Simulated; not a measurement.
The reference is GaN in the wurtzite structure (space group P6_3mc, No. 186; a = 3.183 Å, c = 5.184 Å).

Method: r2SCAN/PAW, no spin-orbit coupling.

One change was made to it. Results:

```json
[
 {"quantity": "band gap", "base": "2.35 eV", "after": "5.75 eV"},
 {"quantity": "shortest interatomic distance", "base": "1.946 Å", "after": "1.561 Å"},
 {"quantity": "density", "base": "6.11 g/cm³", "after": "3.49 g/cm³"}
]
```

Question: Which of these changes matches the shifts?
(A) N → Sb
(B) N → B
(C) Ga → Al
(D) Ga → B

Answer: D, Ga → B. For comparison, the band gap in the other runs: N → B gives zero; Ga → Al gives 4.88 eV; N → Sb gives 0.40 eV.

With Sb present, leaving out spin-orbit coupling can change the band edges. Stability against distortions was not tested. As relaxed here, GaB is a hypothetical phase, not in the database extracts checked. For GaSb in this form, whether it has been made was not checked. The final runs are not spin-polarised. GaB (to P6_3/mmc) changed shape or symmetry markedly on relaxing and may have left the parent's structure type. BN and GaSb were run in the wurtzite structure, which neither normally has at room temperature and ambient pressure: BN is then usually layered hexagonal, and GaSb is zinc blende.
